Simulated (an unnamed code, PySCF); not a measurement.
# Antifluorite K₂S: how far can PBE be trusted?

Programs: unnamed code, PySCF.

Task: For which of these properties of antifluorite K₂S does PBE miss the measurement, in which direction and by how much: lattice constant a, cohesive energy, formation enthalpy?

Result: PBE is well off the measurement for the lattice constant a (+0.97 %); formation enthalpy (+0.233 eV/atom).  In between: cohesive energy (-0.24 eV/atom).

```
property                                                PBE     LDA  PBEsol   reference  PBE less reference
------------------------------------------  ---------------  ------  ------  ----------  ------------------
lattice parameter a (Å)                               7.463   7.190   7.337      7.391*             +0.97 %
bulk modulus (GPa)                                     18.3    23.5    20.0           –                   –
cohesive energy (eV/atom)                              2.66    3.11    2.83  2.9 ± 0.03       -0.24 eV/atom
band gap (eV), at the measured cell         2.40 (indirect)    2.12    2.29           –                   –
high-frequency dielectric constant                     3.10    3.24    3.16           –                   –
static dielectric constant                             6.38    5.78    6.15           –                   –
elastic constant C11 (GPa)                             34.2    39.6    36.1           –                   –
elastic constant C44 (GPa)                             8.44    9.78    8.95           –                   –
polycrystal shear modulus (GPa)                        9.69    10.6    10.1           –                   –
formation enthalpy (eV/atom)                         -1.077  -1.150  -1.080      -1.31*      +0.233 eV/atom
direct gap at Γ (eV), at the measured cell             2.60    2.33    2.50           –                   –
```

Where no measured value is used, PBE differs from PBEsol by -8.5 % in the bulk modulus; from PBEsol by +0.11 eV in the band gap; from PBEsol by -1.9 % in the high-frequency dielectric constant; from PBEsol by +3.7 % in the static dielectric constant; from PBEsol by -5.3 % in the elastic constant C11; from PBEsol by -5.7 % in the elastic constant C44; from PBEsol by -4.1 % in the Voigt–Reuss–Hill shear modulus; from PBEsol by +0.10 eV in the direct gap at Γ.

A star marks values at room or unstated temperature without corrections; heat and zero-point motion as a rule enlarge cells and lower moduli and gaps.

Called good within 0.10 eV/atom for the cohesive energy (and 5 % of it).

Called well off beyond 0.50 eV/atom for the cohesive energy, 0.150 eV/atom for the formation enthalpy (bounds picked here from the quality of each reference); against an uncorrected reference the lattice constant a is called beyond 0.5 % where a correction would as a rule widen the miss, else beyond 3 %.

Differences are worked out from the printed values.

The references are measured values: lattice constant a temperature unstated, cohesive energy derived from tabulated measurements, formation enthalpy room temperature.

Unless a row names a cell, each level is at its own relaxed cell.

Density-functional gaps are differences of (generalised) Kohn–Sham levels.

The unnamed code's density-functional and Hartree–Fock values are scalar-relativistic unless marked +SOC, with PAW data made under PBE.

References as tabulated in Syrotyuk et al. (2015), arXiv:1510.06546; Zhang et al. (2018), doi:10.1038/s41524-018-0065-z. Worked out here from the CRC Handbook's enthalpies at 298 K, with a Debye model for the thermal and zero-point parts: K2S.
